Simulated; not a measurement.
# cubic LaAlO3 (1 1 1) on wurtzite GaN (0 0 1) (film strained to the substrate, faces as cut)

A periodic stack without vacuum, cubic LaAlO3 (1 1 1) on wurtzite GaN (0 0 1) (film strained to the substrate, faces as cut): substrate slab Ga18N18, film La5O15Al4, surface cells [[-1, 1], [-1, -2]] and [[0, 1], [-1, 0]], film strained by +3.4 and +3.4 %, faces N/Ga and LaO/LaO as cut (like faces can put a slab off its formula).

The start was prepared with a machine-learned potential, and the result is one local minimum, with the in-plane cell held and forces under 0.04 eV/Å; the film can end far from its bulk form.

All values below come from PBE (plane waves to 420 eV, PAW). Scalar-relativistic, without spin–orbit coupling; the runs are not spin-polarised; PBE gaps are too small against experiment. Its k-point mesh 5×5×1, Fermi–Dirac width 0.05 eV.

interface area: 26.9 Å²
period: 26.53 Å
gaps between the outermost planes at the two interfaces: 1.88 and 1.42 Å
Ga–La contacts across the interfaces within 1.22 times the sum of covalent radii: 8, mean 3.32 Å
Ga–O contacts across the interfaces within 1.22 times the sum of covalent radii: 4, mean 1.94 Å
La–N contacts across the interfaces within 1.22 times the sum of covalent radii: 3, mean 2.90 Å
N–O contacts across the interfaces within 1.22 times the sum of covalent radii: 1, mean 1.49 Å
two interfaces: unlike, so that offsets are their mean

```yaml
crystal:
  lattice:
    - [5.57459, 0.00066, -0.01871]
    - [-2.78733, 4.82659, 0.10736]
    - [0.60947, -0.92030, 26.51395]
  atoms:
    - { symbol: Ga, position: [0.99599, 0.39390, 0.06186] }
    - { symbol: Ga, position: [0.33718, 0.06536, 0.06709] }
    - { symbol: Ga, position: [0.70290, 0.73509, 0.02650] }
    - { symbol: Ga, position: [0.33830, 0.43185, 0.16219] }
    - { symbol: Ga, position: [0.67315, 0.09134, 0.16080] }
    - { symbol: Ga, position: [0.99911, 0.75649, 0.16019] }
    - { symbol: N, position: [0.00811, 0.42329, 0.13717] }
    - { symbol: N, position: [0.33768, 0.09604, 0.13977] }
    - { symbol: N, position: [0.66932, 0.75729, 0.14205] }
    - { symbol: N, position: [0.32314, 0.37870, 0.02697] }
    - { symbol: N, position: [0.66319, 0.04926, 0.04733] }
    - { symbol: N, position: [0.03422, 0.73427, 0.03883] }
    - { symbol: Ga, position: [0.99740, 0.43525, 0.26046] }
    - { symbol: Ga, position: [0.33152, 0.10094, 0.26000] }
    - { symbol: Ga, position: [0.66602, 0.76911, 0.25934] }
    - { symbol: Ga, position: [0.32645, 0.44296, 0.35857] }
    - { symbol: Ga, position: [0.65964, 0.10819, 0.35864] }
    - { symbol: Ga, position: [0.99332, 0.77690, 0.35879] }
    - { symbol: N, position: [0.99385, 0.44117, 0.33605] }
    - { symbol: N, position: [0.32783, 0.10754, 0.33578] }
    - { symbol: N, position: [0.66139, 0.77402, 0.33546] }
    - { symbol: N, position: [0.33098, 0.43225, 0.23780] }
    - { symbol: N, position: [0.66677, 0.10206, 0.23714] }
    - { symbol: N, position: [0.00090, 0.76568, 0.23672] }
    - { symbol: Ga, position: [0.98456, 0.45032, 0.45730] }
    - { symbol: Ga, position: [0.32523, 0.12018, 0.45738] }
    - { symbol: Ga, position: [0.65396, 0.77994, 0.45742] }
    - { symbol: Ga, position: [0.29464, 0.45639, 0.55604] }
    - { symbol: Ga, position: [0.65069, 0.10399, 0.55638] }
    - { symbol: Ga, position: [0.00274, 0.81203, 0.55591] }
    - { symbol: N, position: [0.97123, 0.45674, 0.53307] }
    - { symbol: N, position: [0.33145, 0.13485, 0.53316] }
    - { symbol: N, position: [0.64903, 0.77568, 0.53318] }
    - { symbol: N, position: [0.32043, 0.44815, 0.43440] }
    - { symbol: N, position: [0.65602, 0.11288, 0.43437] }
    - { symbol: N, position: [0.99102, 0.78409, 0.43454] }
    - { symbol: La, position: [0.64629, 0.46573, 0.64532] }
    - { symbol: O, position: [0.22553, 0.44814, 0.62750] }
    - { symbol: O, position: [0.04896, 0.88382, 0.62740] }
    - { symbol: O, position: [0.66357, 0.05991, 0.62836] }
    - { symbol: La, position: [0.30775, 0.80303, 0.71401] }
    - { symbol: Al, position: [0.98036, 0.13410, 0.66705] }
    - { symbol: O, position: [0.76126, 0.80804, 0.71335] }
    - { symbol: O, position: [0.86438, 0.35579, 0.71374] }
    - { symbol: O, position: [0.30367, 0.24560, 0.71026] }
    - { symbol: La, position: [0.96800, 0.13960, 0.79714] }
    - { symbol: Al, position: [0.62894, 0.46806, 0.75994] }
    - { symbol: O, position: [0.47670, 0.12497, 0.79188] }
    - { symbol: O, position: [0.40315, 0.59482, 0.79015] }
    - { symbol: O, position: [0.94670, 0.66717, 0.80013] }
    - { symbol: La, position: [0.62740, 0.48220, 0.88567] }
    - { symbol: Al, position: [0.30393, 0.80962, 0.83717] }
    - { symbol: O, position: [0.15099, 0.49334, 0.88149] }
    - { symbol: O, position: [0.17790, 0.01529, 0.88340] }
    - { symbol: O, position: [0.66129, 0.96471, 0.86732] }
    - { symbol: La, position: [0.30193, 0.84155, 0.95783] }
    - { symbol: Al, position: [0.93943, 0.14523, 0.92098] }
    - { symbol: O, position: [0.74612, 0.80539, 0.95401] }
    - { symbol: O, position: [0.73417, 0.28225, 0.94863] }
    - { symbol: O, position: [0.25162, 0.29621, 0.97309] }
```
